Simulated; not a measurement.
**Convergence study of the plane-wave cutoff for GaAs (R3m, 2 atoms in the cell)**

```yaml
crystal:
  lattice:
    - [0.00000, 2.83913, 2.83913]
    - [2.83913, 0.00000, 2.83913]
    - [2.83913, 2.83913, 0.00000]
  atoms:
    - { symbol: Ga, position: [0.00508, 0.00508, 0.00508] }
    - { symbol: As, position: [0.25000, 0.25000, 0.25000] }
```

Method of the run: PBEsol, default PAW files made with PBE (plane waves).

Base settings: basis.ecutwfc = 420 eV; kpoints.mp_grid.grid = 8 8 8; hamiltonian.xc = pbesol; hamiltonian.pseudopotentials = {kind: paw} (the program's default PAW files); scf.occupations.method = fermi_dirac; scf.occupations.width = 0.02 eV.

The second cell is the first with its lattice scaled by 0.98.

The mesh stays at the base's, so the ladder's end is converged at best in this setting alone.

The first pressure column holds the program's estimate of the finite-basis (Pulay) stress, which hides part of the cutoff error; the other is without it.

Only quantities that move along the ladder and can be compared are tabulated.

The count of work is k-points × plane waves × bands × iterations; it is no time. 

The starting cell has typed, rounded lattice constants, without a prior relaxation at this level. Its lattice was rescaled by up to half a per cent. One atom was moved a little off its site on purpose.

```tsv
basis.ecutwfc	free energy less the last step's (meV/atom)	energy of the compressed cell less the first (meV/atom)	pressure (GPa)	pressure without the Pulay estimate (GPa)	largest difference of a force vector from the last step's (eV/Å)	count of work / last
145 eV	34661.15	100.55	-15.13	-710.11	0.861	0.067
170 eV	16483.43	112.48	-1.68	-394.81	0.019	0.10
190 eV	8878.84	74.49	-4.51	-252.91	0.136	0.11
210 eV	4622.73	-16.68	-0.50	-158.86	0.082	0.11
230 eV	2190.38	39.00	1.20	-91.36	0.012	0.12
250 eV	948.51	31.69	0.15	-47.87	0.050	0.14
295 eV	120.90	11.89	-0.68	-8.93	0.004	0.16
335 eV	15.52	13.51	-0.57	-1.84	0.003	0.18
380 eV	2.19	13.24	-0.61	-0.72	0.000	0.22
420 eV	1.14	13.07	-0.63	-0.66	0.000	0.26
460 eV	0.61	13.08	-0.63	-0.65	0.000	0.29
505 eV	0.28	13.09	-0.63	-0.64	0.000	0.37
565 eV	0.15	13.09	-0.63	-0.63	0.000	0.42
630 eV	0.08	13.09	-0.63	-0.63	0.000	0.48
735 eV	0.03	13.09	-0.63	-0.63	0.000	0.62
840 eV	0.01	13.09	-0.63	-0.63	0.000	0.78
1010 eV	0.00	13.09	-0.63	-0.63	0.000	1.0
```

Coarsest basis.ecutwfc that holds the forces within 0.01 eV/Å of the last step, with all finer ones: 295 eV, at 0.16 of the last step's count of work; the step before is off by 0.050 eV/Å.

Coarsest basis.ecutwfc that holds the free energy within 5 meV/atom of the last step, with all finer ones: 380 eV, at 0.22 of the last step's count of work; the step before is off by 16 meV/atom.

Coarsest basis.ecutwfc that holds the pressure without the Pulay estimate within 0.1 GPa of the last step, with all finer ones: 380 eV, at 0.22 of the last step's count of work; the step before is off by 1.2 GPa.

The energy difference between the two cells stays within 1 meV/atom of the last step's from 335 eV on, the total only from 460 eV on: much of the error is common to both cells and cancels.

At the lowest cutoff the pressure without the Pulay estimate lies 709 GPa under the last step's, the usual sign of Pulay stress in an incomplete plane-wave basis.

Keys are those of the program.
